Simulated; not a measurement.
The reference is SnO2 in the rutile structure (space group P4_2/mnm, No. 136; a = 4.759 Å, c = 3.200 Å).

The other end (x = 1) is PbO2 in the rutile structure (space group P4_2/mnm, No. 136): 14.11 Å³/atom, gap zero.

The values are results of an electronic-structure code, r2SCAN, PAW, cutoff 500 eV, no spin-orbit coupling, earlier PAW set, not measurements.

Base values:

| Item | Result |
|---|---|
| Band gap | 1.79 eV |
| Volume per atom | 12.08 Å³ |

Now apply this change: a fraction x = 0.25 of the Sn sites is given to Pb, ordered in a cell of 12 atoms (starting symmetry Immm) and fully relaxed.

Tabulated Pauling electronegativity and covalent radius: Sn 1.96, 1.39 Å; Pb 2.33, 1.46 Å.

Starting cell:

```yaml
crystal:
  lattice:
    - [-4.82440, 0.00000, -3.24444]
    - [4.82440, 0.00000, -3.24444]
    - [0.00000, -4.82440, 3.24444]
  atoms:
    - { symbol: Sn, position: [0.00000, 0.00000, 0.00000] }
    - { symbol: Pb, position: [0.50000, 0.50000, 0.00000] }
    - { symbol: Sn, position: [0.25000, 0.75000, 0.50000] }
    - { symbol: Sn, position: [0.75000, 0.25000, 0.50000] }
    - { symbol: O, position: [0.69410, 0.00000, 0.69410] }
    - { symbol: O, position: [0.19410, 0.50000, 0.69410] }
    - { symbol: O, position: [0.25000, 0.05590, 0.80590] }
    - { symbol: O, position: [0.75000, 0.55590, 0.80590] }
    - { symbol: O, position: [0.25000, 0.44410, 0.19410] }
    - { symbol: O, position: [0.75000, 0.94410, 0.19410] }
    - { symbol: O, position: [0.30590, 0.00000, 0.30590] }
    - { symbol: O, position: [0.80590, 0.50000, 0.30590] }
```

### Question
Estimate the effect on the band gap.

### Answer
The band gap falls by 0.91 eV to 0.88 eV.

### Question
What does the calculation give for the mean first-shell distances after the change?

### Answer
The mean first-shell distances comes out as Sn–O 2.070 Å, Pb–O 2.151 Å.

### Question
What does the calculation give for the volume per atom after the change?

### Answer
The volume per atom goes up by 0.47 Å³, from 12.08 Å³ to 12.55 Å³.

Each cell is one ordered arrangement of few atoms, which overstates ordering effects compared with a random alloy. Spin-orbit coupling, missing from the scalar runs, can matter with Pb. No phonon test of stability was made. All final runs are without spin polarisation. Gaps under 0.05 eV, about the width of the smearing, are given as zero. The zero or small gap of PbO2 can change with the level of theory.
